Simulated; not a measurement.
Input and output of a self-consistent single point for a (101) slab of CuI (cut from a parent of space group no. 216; 16 atoms in the cell) (unnamed code).

Method: PBEsol, PAW files made with PBE (plane waves; the unnamed code).

```yaml
crystal:
  lattice:
    - [6.11050, 0.00000, 0.00000]
    - [0.00000, 8.64155, 0.00000]
    - [0.00000, 0.00000, 22.41700]
  atoms:
    - { symbol: Cu, position: [0.00000, 0.62500, 0.45229] }
    - { symbol: Cu, position: [0.50000, 0.37500, 0.35687] }
    - { symbol: Cu, position: [0.00000, 0.12500, 0.45229] }
    - { symbol: Cu, position: [0.50000, 0.87500, 0.35687] }
    - { symbol: Cu, position: [0.00000, 0.12500, 0.64313] }
    - { symbol: Cu, position: [0.50000, 0.87500, 0.54771] }
    - { symbol: Cu, position: [0.00000, 0.62500, 0.64313] }
    - { symbol: Cu, position: [0.50000, 0.37500, 0.54771] }
    - { symbol: I, position: [0.25000, 0.37500, 0.45229] }
    - { symbol: I, position: [0.75000, 0.12500, 0.35687] }
    - { symbol: I, position: [0.25000, 0.87500, 0.45229] }
    - { symbol: I, position: [0.75000, 0.62500, 0.35687] }
    - { symbol: I, position: [0.25000, 0.87500, 0.64313] }
    - { symbol: I, position: [0.75000, 0.62500, 0.54771] }
    - { symbol: I, position: [0.25000, 0.37500, 0.64313] }
    - { symbol: I, position: [0.75000, 0.12500, 0.54771] }
```

Reference input (self-consistent single point, DFT, PBEsol, plane waves, PAW files made with PBE): basis.ecutwfc = 420 eV; kpoints.mp_grid.grid = 3 3 1; hamiltonian.xc = pbesol; hamiltonian.pseudopotentials = {kind: paw} (the program's default PAW files); scf.occupations.method = methfessel_paxton; scf.occupations.width = 0.05 eV. This run's input differs from it in these lines:

Unnamed-code input:
```diff
@@ -23,3 +23,3 @@
 basis:
-  ecutwfc: 420.0
+  ecutwfc: 545.0
 kpoints:
```

Output, abridged:

```
SCF iter   1: F=—  HF=-112170.376945 eV  |F-HF|=—  |Δ(HF+E_count)|=         —  Δρ=3.99e-2  dr2=1.33e1  ethr=3.10e-3  ⟨swp⟩=8.8  Hψ=3151  notcnv=0  defer=33
all-band conjugate gradients solve this SCF's bands
preconditioner: auto → Resta (q_TF=auto, 2.156 Å⁻¹)
SCF iter   2: F=—  HF=-112170.731007 eV  |F-HF|=—  |Δ(HF+E_count)|=   3.54e-1  S|Δr|=    0.00e0  Δρ=3.36e-2  dr2=7.28e0  ethr=3.10e-3  ⟨swp⟩=3.0  Hψ=1525  notcnv=0  defer=97
   [... lines left out ...]
SCF iter  11: F=—  HF=-112168.097933 eV  |F-HF|=—  |Δ(HF+E_count)|=   2.70e-5  S|Δr|=    0.00e0  Δρ=1.42e-5  dr2=1.49e-6  ethr=3.20e-9  ⟨swp⟩=2.0  Hψ=958  notcnv=0  defer=100
SCF iter  12: F=—  HF=-112168.097933 eV  |F-HF|=—  |Δ(HF+E_count)|=   3.01e-7  S|Δr|=    0.00e0  Δρ=6.44e-6  dr2=3.00e-7  ethr=5.17e-10  ⟨swp⟩=2.0  Hψ=1168  notcnv=0  defer=100
SCF iter  13: F=-112168.097933 eV  HF=-112168.097933 eV  |F-HF|=4.95e-9  |Δ(HF+E_count)|=   1.21e-9  S|Δr|=    0.00e0  Δρ=1.79e-6  dr2=2.74e-8  ethr=3.47e-11  ⟨swp⟩=20.8  Hψ=4377  notcnv=0
SCF 1 converged in 13 iterations: F = -112168.097933 eV  dr2 = 2.74e-8
Stability not checked (fill_not_monotonic)
the last check of whether an eigenvalue changes by more than its tolerance under the output density was not made (no_room)
Free energy (F): -112168.097933 eV
Internal energy: -112168.097933 eV  (E = F + TS)
E sigma→0 (E₀):  -112168.097933 eV
Fermi energy:    0.625133 eV
--- Forces (eV/Å), atoms counted from 1 ---
  atom   1  Cu     0.00071970    -0.00000000    -0.02523727
  atom   2  Cu     0.72815469     0.00000000     0.86952820
  atom   3  Cu     0.00071970    -0.00000000    -0.02523727
   [... lines left out ...]
  atom  16  I     -0.17629884     0.00000000     0.29001335
--- Stress (GPa, compression-positive) ---
       -1.449353      -0.000000       0.000000
       -0.000000      -1.675311      -0.000000
        0.000000      -0.000000      -1.038133
  P = ⅓ Tr σ = -1.3876 GPa (-13.876 kbar)
  The stress holds the Pulay correction. Without it, at fixed plane waves, as pw.x and ABINIT print it: P = -1.3896 GPa
```

The run converged in 13 iterations. Against the reference run the free energy falls by 2.9 meV/atom, the largest force moves little (1.136 to 1.134 eV/Å) and the gap on the mesh moves little (1.058 to 1.062 eV).

The starting cell has typed, rounded lattice constants, without a prior relaxation at this level. The slab is cut from that crystal, and its faces are unrelaxed. Its lattice was rescaled in the plane by a random factor within 2.5 % of one. Spin-orbit coupling is off. Spin polarisation is off, though cut faces can carry moments; a gap of a slab can lie between surface states. Forces in this geometry exceed 1 eV/Å.

Cost on one core of a shared machine: roughly 3 min.
